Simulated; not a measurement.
# Effect of biaxial strain −1.67 %, plane normal [111], relaxed out of plane on KCl

Take KCl in the rock salt structure (space group Fm-3m, No. 225; a = 6.3814 Å) as the base. Axes: x, y, z lie along the cube axes.

One thing is altered: biaxial strain −1.67 %, plane normal [111], relaxed out of plane (Cartesian); in-plane vectors clamped, the third vector and the atoms free.

All numbers come from PBE (PAW; 420 eV plane waves; spin-orbit coupling left out). Γ-centred 9×9×9 mesh, Fermi–Dirac width 0.05 eV.

```csv
quantity,base,changed,shift
volume per atom,32.48 Å³,31.90 Å³,-0.58 Å³
shortest interatomic distance,3.191 Å,3.172 Å,-0.019 Å
energy relative to the base (free energy F),0 meV/atom,+1.5 meV/atom,+1.5 meV/atom
"pressure (mean of the normal stresses, compression positive)",0.00 GPa,0.30 GPa,+0.30 GPa
band gap,5.05 eV,5.08 eV,+0.03 eV
gap character,direct at Γ,direct at Γ,–
electron mass,0.45 mₑ (at Γ),0.45 mₑ (at Γ),–
"valence-band top at Γ (three highest levels, from the VBM)","0.00, 0.00, 0.00 eV","0.00, 0.00, -0.06 eV",–
"valley order (the lowest conduction-band minima on the path, energy above the VBM, named in the base's zone)",Γ 5.05 eV,Γ 5.08 eV; X along [010] 6.52 eV,–
out-of-plane strain,–,+1.56 %,–
ratio −ε⊥/ε∥,–,0.94,–
mean in-plane stress (compression positive),–,+0.5 GPa,–
```

Effective masses come from finite differences of ±0.01 Å⁻¹. No phonon test of stability was made. Labels are those of the standard path for the cell's own space group.
